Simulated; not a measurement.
Consider a (111) superlattice of 6 double layers of CdSe and 3 of CdTe (both in the zinc blende type), in-plane lattice that of CdSe; the cell holds Cd9Se6Te3 (CdSe held in this type, which need not be the stable form).

These are PBE (plane waves to 420 eV, PAW) values and carry that method's errors. Scalar-relativistic, without spin–orbit coupling; with elements this heavy it can move edges by tenths of an eV. Its k-point mesh 6×6×1, Fermi–Dirac width 0.01 eV.

Problem. Predict its period and gap.

Solution. The period is 33.55 Å and the in-plane lattice vector is 4.381 Å. The strain of bulk CdTe held on this lattice, in plane and along the normal comes out as -6.40 %, then +5.11 %, and the PBE gap of the superlattice over the mesh and listed points off it is under 0.05 eV. PBE makes the gaps of both CdSe and CdTe far too small, so this closed gap is no sign that the real superlattice is a metal.
